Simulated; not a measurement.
AlN-ML on WSSe (WSSe trigonal-prismatic (1H); facing Al atop Se, held by symmetry; AlN-ML a predicted or substrate-bound sheet, here free; layers strained to one cell), space group P3m1.

```
CELL_PARAMETERS angstrom
      3.22148     0.00000     0.00000
     -1.61074     2.78989     0.00000
      0.00000     0.00000    24.60000
ATOMIC_POSITIONS crystal
  S  0.66667 0.33333 0.37132
  W  0.33333 0.66667 0.43401
  Se 0.66667 0.33333 0.50374
  Al 0.66667 0.33333 0.62486
  N  0.33333 0.66667 0.62624
```

Level of theory: PBE+D3(BJ) (plane waves to 420 eV, PAW). No spin–orbit coupling; with elements this heavy it can move edges by tenths of an eV. Its k-point mesh 12×12×1, Fermi–Dirac width 0.01 eV. A dipole correction is on.

### Question
List the levels next to the gap at Γ of this cell's own (folded) zone, from the top of the valence band (the table ends after a fixed count of bands, which can cut a degenerate set).

### Answer
```
band  E − E_v (eV)
----  ------------
v4          -1.175
v3          -0.756
v2          -0.756
v1          -0.081
c1           2.964
c2           2.964
c3           3.167
c4           3.167
```
